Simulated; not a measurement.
Subject: the formation energy of BaLi3Si23 (Pm-3n) from the elements. Reaction: Ba (bcc) + 3 Li (bcc) + 23 Si (diamond) → BaLi3Si23 (Pm-3n). The sign is products less reactants. The value is per atom of the solid.

BaLi3Si23 (Pm-3n), 54 atoms in the cell; this is a clathrate structure built by hand that this text hasn't matched to a measured one, with Li held by symmetry at the centres of the large cages (off-centre sites, which may be lower in energy, aren't covered), k-point mesh 4×4×4 on the run's own vectors.
```
CELL_PARAMETERS angstrom
     10.25672     0.00000     0.00000
      0.00000    10.25672     0.00000
      0.00000     0.00000    10.25672
ATOMIC_POSITIONS crystal
  Si 0.25000 0.00000 0.50000
  Si 0.75000 0.00000 0.50000
  Si 0.50000 0.25000 0.00000
  Si 0.50000 0.75000 0.00000
  Si 0.00000 0.50000 0.25000
  Si 0.00000 0.50000 0.75000
  Si 0.18524 0.18524 0.18524
  Si 0.81476 0.81476 0.18524
  Si 0.81476 0.18524 0.81476
  Si 0.18524 0.81476 0.81476
  Si 0.68524 0.68524 0.31476
  Si 0.31476 0.31476 0.31476
  Si 0.68524 0.31476 0.68524
  Si 0.31476 0.68524 0.68524
  Si 0.81476 0.81476 0.81476
  Si 0.18524 0.18524 0.81476
  Si 0.18524 0.81476 0.18524
  Si 0.81476 0.18524 0.18524
  Si 0.31476 0.31476 0.68524
  Si 0.68524 0.68524 0.68524
  Si 0.31476 0.68524 0.31476
  Si 0.68524 0.31476 0.31476
  Si 0.00000 0.31040 0.11655
  Si 0.00000 0.68960 0.11655
  Si 0.00000 0.31040 0.88345
  Si 0.00000 0.68960 0.88345
  Si 0.11655 0.00000 0.31040
  Si 0.11655 0.00000 0.68960
  Si 0.88345 0.00000 0.31040
  Si 0.88345 0.00000 0.68960
  Si 0.31040 0.11655 0.00000
  Si 0.68960 0.11655 0.00000
  Si 0.31040 0.88345 0.00000
  Si 0.68960 0.88345 0.00000
  Si 0.81040 0.50000 0.38345
  Si 0.18960 0.50000 0.38345
  Si 0.81040 0.50000 0.61655
  Si 0.18960 0.50000 0.61655
  Si 0.50000 0.61655 0.18960
  Si 0.50000 0.61655 0.81040
  Si 0.50000 0.38345 0.18960
  Si 0.50000 0.38345 0.81040
  Si 0.61655 0.81040 0.50000
  Si 0.61655 0.18960 0.50000
  Si 0.38345 0.81040 0.50000
  Si 0.38345 0.18960 0.50000
  Ba 0.00000 0.00000 0.00000
  Ba 0.50000 0.50000 0.50000
  Li 0.25000 0.50000 0.00000
  Li 0.75000 0.50000 0.00000
  Li 0.00000 0.25000 0.50000
  Li 0.00000 0.75000 0.50000
  Li 0.50000 0.00000 0.25000
  Li 0.50000 0.00000 0.75000
```

Ba (bcc, Im-3m), 1 atom in the cell, k-point mesh 18×18×18 on the run's own vectors. Conventional cell: a = b = c = 5.020 Å, α = β = γ = 90.00°.

Li (bcc, Im-3m), 1 atom in the cell, k-point mesh 24×24×24 on the run's own vectors. Conventional cell: a = b = c = 3.439 Å, α = β = γ = 90.00°.

Si (diamond, Fd-3m), 2 atoms in the cell, k-point mesh 10×10×10 on the run's own vectors. Conventional cell: a = 5.470 Å, b = 5.470 Å, c = 5.470 Å, α = 90.00°, β = 90.00°, γ = 90.00°.

Computed with an electronic-structure code (plane waves, PAW), the program's default PAW set, cutoff 420 eV, 500 eV for r2SCAN. The structures are at rest with PBE; other levels are single points on them, but for the rows marked own geometry. Neutral cells; Fermi-Dirac smearing of at most 0.10 eV in the solids, energies taken to zero width. The lattices are those relaxed with PBE, so at other levels the solids can be strained, which adds to the spread. Larger cells are relaxed from a start prepared with the learned potential CHGNet, on a coarser mesh till forces fall under 0.03 eV/Å, which some starts already meet. A dispersion term (D3(BJ), or D4 for r2SCAN) was computed beside these levels and is taken off wherever the name lacks it. Static lattices, no vibrational contributions. No structure search was made; lower ones may exist. The runs are scalar-relativistic, without spin-orbit coupling.

Levels: PBE, PBE+D3(BJ), LDA, PBEsol, r2SCAN, r2SCAN (own geometry).

**Question.** Is the change downhill or uphill at each level?

**Answer.** too close to call: PBE (0.01), PBE+D3(BJ) (0.00), LDA (-0.02), PBEsol (-0.02); uphill: r2SCAN (0.03), r2SCAN (own geometry) (0.03) (values in eV/atom; within 0.02 eV/atom of zero counts as too close to call). The levels shown span 0.05 eV/atom, from LDA (-0.02) to r2SCAN (0.03).

The program is a code for electronic structure.
